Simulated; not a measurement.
What uniaxial stress, 3 GPa compression along x does to KBr

Consider KBr in the rock salt structure (space group Fm-3m, No. 225; a = 6.705 Å). Axes: x, y, z lie along the cube axes.

Modification: uniaxial stress, 3 GPa compression along x, with the cell and atoms free to relax against it.

Method: plane-wave PAW DFT at the PBE level (unnamed code 420 eV), without spin-orbit coupling. Γ-centred 9×9×9 mesh, Fermi–Dirac width 0.05 eV.

The volume per atom drops by 1.708 Å³, from 37.68 Å³ to 35.98 Å³ and the space group goes from Fm-3m (No. 225) to I4/mmm (No. 139). The shortest interatomic distance shrinks by 0.2182 Å to 3.134 Å and the energy grows by 20 meV/atom. The band gap increases by 0.08 eV to 4.39 eV and the gap character is still direct at Γ. The electron mass becomes 0.43 mₑ along x, 0.36 mₑ across (at Γ) (base: 0.39 mₑ (at Γ)) and the valence-band top at Γ (three highest levels, from the VBM) changes from 0.00, 0.00, 0.00 eV to 0.00, -0.04, -0.04 eV. The valley order (the lowest conduction-band minima on the path, energy above the VBM, named in the base's zone) goes from Γ 4.31 eV to Γ 4.39 eV; X along [100] 5.77 eV; X along [001] 5.88 eV and the strain response (xx, yy, zz) is (−6.51, +1.05, +1.05) %.

Final structure:

```xyz
2
Lattice="0.0000 3.3879 3.3879 3.1344 0.0000 3.3879 3.1344 3.3879 0.0000" Properties=species:S:1:pos:R:3 pbc="T T T"
Br     0.0000     0.0000     0.0000
K      3.1344     3.3879     3.3879
```

Effective masses come from finite differences of ±0.01 Å⁻¹. Stability under load was not tested beyond the relaxation. k-point labels follow each cell's own Brillouin zone.
